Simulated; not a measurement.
Consider a 16-atom supercell of AlP in the zinc blende structure (space group F-43m, No. 216; a = 5.4705 Å) at its relaxed geometry.

The values are results of PBEsol (plane waves to 420 eV, PAW, scalar-relativistic without spin-orbit coupling), not measurements.

One neutral defect a cell, atoms relaxed at fixed cell.

One change was made to it. Results:

```csv
quantity,base,after
pressure,0.0 GPa,-0.5 GPa
largest displacement of a host atom from its site in the perfect cell,–,0.02 Å
```

**Question.** Which of these changes matches the shifts?
(A) N on a P site (arrangement B)
(B) Co on a P site (arrangement B)
(C) N on a P site (arrangement A)

**Answer.** B, Co on a P site (arrangement B). For comparison, the pressure in the other runs: N on a P site (arrangement A) gives -6.2 GPa; N on a P site (arrangement B) gives -6.2 GPa.

The magnetic state is the one reached from the starting moments; the real material's order can differ, and small cells can't hold many antiferromagnetic ones. The cell is small, so the values are those of an ordered compound at a high defect concentration; dilute-limit values will differ. Starting moments died away, wholly or in part, for Co on a P site and N on a P site; another magnetic solution may exist.

The program is a first-principles code.
